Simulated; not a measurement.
Consider the following.

```
InAgSe2
1.0
   -3.02178     3.02178     5.92635
    3.02178    -3.02178     5.92635
    3.02178     3.02178    -5.92635
Ag In Se
2 2 4
Direct
  0.75000   0.25000   0.50000
  0.00000   0.00000   0.00000
  0.25000   0.75000   0.50000
  0.50000   0.50000   0.00000
  0.12432   0.12500   0.49932
  0.62568   0.62500   0.50068
  0.37500   0.87568   0.00068
  0.87500   0.37432   0.99932
```

No spin polarisation.

The values are results of DFT with PBEsol, PAW potentials and a 420 eV plane-wave cutoff, no SOC, not measurements. Settings: 8×8×8 k-points, 0.05 eV Fermi–Dirac smearing.

Problem. Predict the space group and pressure.

Solution. The space group is I-42d (No. 122) and the pressure (mean of the normal stresses, compression positive) is 0.46 GPa.

The cells carry an imposed strain or load. Whether these cells are dynamically stable was not tested. The cell was made from InAgSe2 in the chalcopyrite structure (space group I-42d, No. 122) by this change: isotropic strain −0.28 %.
